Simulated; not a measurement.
We consider tetragonal perovskite PbTiO3, described by PBE+SOC (PAW).

Run with plane-wave cutoff 520 eV, 10×10×8 k mesh (along the axes of the cell as run), Fermi–Dirac smearing 0.01 eV, PAW data made under PBE.

Cell (relaxed at this level):

```xyz
5
Lattice="3.8396 0.0000 0.0000 0.0000 3.8396 0.0000 0.0000 0.0000 4.7962" Properties=species:S:1:pos:R:3 pbc="T T T"
Ti     1.9198     1.9198     2.4677
Pb     0.0000     0.0000    -0.2243
O      1.9198     1.9198     0.7319
O      0.0000     1.9198     3.0064
O      1.9198     0.0000     3.0064
```

Q: Estimate the bulk modulus B0, direct gap at Γ, band gap, smallest direct gap on the k points sampled and pressure derivative B′ of the bulk modulus that the calculation returns.

A: 
* **bulk modulus B0**: 44.1 GPa
* **direct gap at Γ**: 3.14 eV
* **band gap**: 1.95 eV (indirect)
* **smallest direct gap on the k points sampled**: 2.68 eV
* **pressure derivative B′ of the bulk modulus**: 1.5

Note: the cell is over a tenth larger than the published one (another phase or state, or a fault of the published cell, is possible); the bulk modulus comes from volumes at which shape and atoms were relaxed.

Static lattice: no zero-point or thermal effects.

The result took very roughly 100 core-minutes.
